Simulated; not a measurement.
## H on the 1x1 (0001) surface of hcp Sc, one in a 1x1 cell, started at the site 'bridge Sc-Sc (span 3.3 Å)'

These are PBE (plane waves to 420 eV, PAW) values and carry that method's errors.

Model: 5-atom slab, 7.6 Å thick at the start under the adsorbate (thin: gaps and levels are the slab's own), 10x10x1 mesh, Fermi-Dirac 0.1 eV, dipole correction, 2 atoms held, the rest relaxed; held to the start's symmetry, so lower structures may exist; no spin, no spin-orbit, no U, no dispersion correction. At the end it is bonded to 3 Sc. In PBE it is, or lies within 0.03 eV of, the lowest of the starts that converged.

| Quantity | Value |
|---|---|
| adsorption energy against ½ H2(g) | -1.00 eV |
| work function of the top face | 3.95 eV |
| change of the work function | 0.37 eV |
| change of the step from the bottom to the top vacuum level, against the clean slab | 0.37 eV |
| energy released by relaxation | 0.25 eV |
| height of the binding atom over the mean of the host atoms within 0.3 Å of the top one | 0.961 Å |
| distance from the binding atom to the nearest host atom in each of the top three Sc layers | Sc at 2.14 Å, Sc at 4.08 Å, Sc at 6.51 Å |
| largest move of a host atom | 0.13 Å |
| note | in the relaxation the adsorbate left its starting site by 1.0 Å |
| cost | very roughly 80 core-seconds |

A negative adsorption energy means that the adsorbate is more stable on the surface than in its reference.
